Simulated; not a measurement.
A bare Ni wire along [100], 13 atoms a period, relaxed period 3.292 Å, atoms relaxed at each strain.

| strain | energy (meV a period) | axial force (nN) |
|---|---|---|
| -0.015 | +1.6 | -0.09 |
| +0.015 | +3.8 | +0.26 |

Method: PBE (plane waves to 420 eV, PAW). Mesh 1×1×18. Collinear spin, started with parallel moments, and moments remain. Isolated but for its images, in a cell 18.5 Å wide. An idealised model, cut from the bulk lattice. Symmetry and one short period hold its shape; lower forms weren't sought. No Hubbard term is applied. Fermi–Dirac width 0.05 eV. Buckling under compression is shut out by symmetry and the short period. Energies are free energies at a Fermi–Dirac width of 0.05 eV, from the unstrained cell.

Largest distance between nuclei across the axis 6.8 Å.

Q: Work out the axial stiffness dF/dε in two ways, and what it means for a modulus.

A: From the forces: (+0.26 − (-0.09))/0.030 = 11.7 nN. From the energies: (E₊ + E₋)/(ε² c) = 0.0054 eV/(0.015² × 3.292 Å) = 7.29 eV/Å = 11.7 nN. The two agree to within 3 %. Both are means over compression and tension, and the response is strongly lopsided: the same strain gives +0.26 nN when stretched but only -0.09 nN when compressed. At this smearing and mesh the wire is thus much stiffer in tension, and no single stiffness holds over this range. The lopsidedness may not outlast a change of width: with energies extrapolated to zero smearing, the stretched wire lies lowest of the three, so the relaxed period itself hangs on the smearing. A modulus needs an area, which is a convention at this size. For the mean stiffness, a disc as wide as the nuclei (6.8 Å) gives 32 GPa, one 2.5 Å wider 17 GPa.
